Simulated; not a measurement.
# Cu: x(Ni) = 0.75, 4 atoms, Pmmm

Base system: Cu in the fcc (Cu type) structure (space group Fm-3m, No. 225; a = 3.6297 Å).

The other end (x = 1) is Ni in the fcc (Cu type) structure (space group Fm-3m, No. 225; ferromagnetic): 10.89 Å³/atom, gap zero.

It is then changed as follows: a fraction x = 0.75 of the Cu sites is given to Ni, ordered in a cell of 4 atoms (starting symmetry Pmmm) and fully relaxed.

Calculations: PBE, no SOC. Γ-centred 18×13×9 mesh, Fermi–Dirac width 0.05 eV, for the changed cell.

| quantity | base | changed | shift |
|---|---|---|---|
| volume per atom | 11.96 Å³ | 11.12 Å³ | -0.831 Å³ |
| shortest interatomic distance | 2.567 Å | 2.461 Å | -0.106 Å |
| band gap | zero | zero | – |
| magnetic state | not spin-polarised | ferromagnetic | – |
| largest site moment | 0.00 μB | 0.59 μB | +0.59 μB |
| mixing energy (to 0.01 eV only: unlike meshes or grids) | – | +0.03 eV/atom | – |
| deviation of the volume from the linear (Vegard-type) interpolation | – | -0.3 % | – |

Final structure:

```xyz
4
Lattice="2.5054 0.0000 0.0000 0.0000 3.5375 0.0000 0.0000 0.0000 5.0204" Properties=species:S:1:pos:R:3 pbc="T T T"
Cu     0.0000     0.0000     0.0000
Ni     1.2527     1.7688     3.7407
Ni     0.0000     0.0000     2.5102
Ni     1.2527     1.7688     1.2797
```

The magnetic state is the one reached from the starting moments; the real material's order can differ, and small cells can't hold many antiferromagnetic ones. Each cell is one ordered arrangement of few atoms, which overstates ordering effects compared with a random alloy. No phonon test of stability was made. Spin-polarised in the final run: CuNi3 and Ni; the other runs are not.
